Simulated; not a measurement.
The starting structures come from a database of crystals and need not be the phases stable at ambient conditions.

# Evanescent states of AlPO4 (P6_3mc, not sure to be the ambient phase, 12 atoms a cell, 17.4 Å³ an atom, 3 GPa at this level) along the normal of (100)

Level of theory: PBEsol (plane waves, PAW).

No gap correction and no spin-orbit coupling.

Energies count from the valence-band top; κ is the least over a 6×4 mesh across the current.

| E (eV) | κ (1/Å) | where |
|---|---|---|
| 0.12 | 0.180 | Γ |
| 0.38 | 0.294 | Γ |
| 0.62 | 0.362 | Γ |
| 0.88 | 0.411 | Γ |
| 1.12 | 0.449 | Γ |
| 1.38 | [?] | Γ |
| 1.62 | [?] | Γ |
| 1.88 | [?] | Γ |
| 2.12 | [?] | Γ |
| 2.38 | [?] | Γ |
| 2.62 | [?] | Γ |
| 2.88 | [?] | Γ |
| 3.12 | [?] | Γ |
| 3.38 | [?] | Γ |
| 3.62 | [?] | Γ |
| 3.88 | [?] | Γ |
| 4.12 | [?] | Γ |
| 4.38 | 0.389 | Γ |
| 4.62 | 0.352 | Γ |
| 4.88 | 0.305 | Γ |
| 5.12 | 0.243 | Γ |
| 5.38 | 0.149 | Γ |

Problem. Complete the blanks.

Solution. 
- 1.38, κ (1/Å): 0.479
- 1.62, κ (1/Å): 0.499
- 1.88, κ (1/Å): 0.506
- 2.12, κ (1/Å): 0.509
- 2.38, κ (1/Å): 0.509
- 2.62, κ (1/Å): 0.506
- 2.88, κ (1/Å): 0.500
- 3.12, κ (1/Å): 0.491
- 3.38, κ (1/Å): 0.479
- 3.62, κ (1/Å): 0.463
- 3.88, κ (1/Å): 0.444
- 4.12, κ (1/Å): 0.419
